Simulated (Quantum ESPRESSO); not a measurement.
## Habitual settings against a tight run: La2Si3 (Imm2, 5 atoms in the cell)

Self-consistent single point.

```yaml
crystal:
  lattice:
    - [1.99259, 2.16268, 7.16909]
    - [-1.99259, 2.16268, 7.16909]
    - [-1.99259, -2.16268, 7.16909]
  atoms:
    - { symbol: La, position: [0.37468, 0.00000, 0.37468] }
    - { symbol: La, position: [0.62399, 0.50000, 0.12399] }
    - { symbol: Si, position: [0.04103, 0.50000, 0.54103] }
    - { symbol: Si, position: [0.79373, 0.00000, 0.79373] }
    - { symbol: Si, position: [0.20258, 0.50000, 0.70258] }
```

Method of the run: LDA (PZ), GBRV 1.5 ultrasoft (LDA) pseudopotentials (plane waves; Quantum ESPRESSO).

Base settings: ecutwfc = 40 Ry; ecutrho = 200 Ry; occupations = smearing; smearing = mp; degauss = 0.0036749 Ry; potentials = {La: la_lda_v1.uspp.F.UPF, Si: si_lda_v1.uspp.F.UPF}; K_POINTS = automatic 8 8 8 0 0 0; conv_thr = 1e-10 Ry; mixing_beta = 0.7.

Tight run (finer mesh or higher cutoff; not a proven limit): ecutwfc: 40 Ry → 56 Ry; ecutrho: 200 Ry → 280 Ry; conv_thr: 1e-10 Ry → 7.3e-11 Ry; K_POINTS: automatic 8 8 8 0 0 0 → automatic 11 11 11 0 0 0. It gave Fermi level (on the code's own zero) 9.56 eV; pressure -2.78 GPa; largest force (vector length) 0.159 eV/Å.

Quick runs, as changes from the base:
- A: conv_thr: 1e-10 Ry → 7.3e-05 Ry; K_POINTS: automatic 8 8 8 0 0 0 → automatic 4 4 4 1 1 1
- B: ecutwfc: 40 Ry → 24 Ry; ecutrho: 200 Ry → 120 Ry; K_POINTS: automatic 8 8 8 0 0 0 → automatic 1 1 1 0 0 0
- C: ecutwfc: 40 Ry → 20 Ry; ecutrho: 200 Ry → 100 Ry; smearing: mp → cold; degauss: 0.0036749 Ry → 0.0099958 Ry; K_POINTS: automatic 8 8 8 0 0 0 → automatic 2 2 2 0 0 0
- D: ecutwfc: 40 Ry → 32 Ry; ecutrho: 200 Ry → 160 Ry; smearing: mp → fd; degauss: 0.0036749 Ry → 0.0099958 Ry; K_POINTS: automatic 8 8 8 0 0 0 → automatic 6 6 6 1 1 1
- E: ecutwfc: 40 Ry → 28 Ry; ecutrho: 200 Ry → 140 Ry; degauss: 0.0036749 Ry → 0.0147 Ry; K_POINTS: automatic 8 8 8 0 0 0 → automatic 4 4 4 0 0 0

Energies are extrapolated to zero smearing width, which holds to low order in the width alone (under cold and Methfessel-Paxton smearing the free energy itself is taken).

Dashes: pressure of A, not trusted under this conv_thr with d or f elements; time of C, under 30 s; force misses of A and D, which were run on the cell inverted through the origin, so that their force vectors point the other way (energy and pressure are unaffected by this).

The count of work is k-points × plane waves × bands × iterations; it is no time. Core times come from one kind of shared machine and are given to one figure; runs under 30 s give none.

The starting cell comes from a database of computed structures (which also holds hypothetical and non-ambient phases and stackings), without a prior relaxation at this level. Its lattice was rescaled by a random factor within 2.5 % of one.

| run | energy less tight (meV/atom) | pressure less tight (GPa) | largest miss in a force vector (eV/Å) | count of work / tight | core time / tight (rough) |
|---|---|---|---|---|---|
| A | -4.3 | – | – | 0.021 | 0.02 |
| B | 1352.1 | 3.14 | 3.107 | 0.0018 | 0.01 |
| C | 49.5 | -1.20 | 0.994 | 0.0044 | – |
| D | 4.7 | 0.10 | – | 0.085 | 0.09 |
| E | -1.0 | 0.04 | 0.099 | 0.028 | 0.04 |

Among the runs at the tight run's level, the energy misses run from 1.0 to 1352.1 meV/atom.
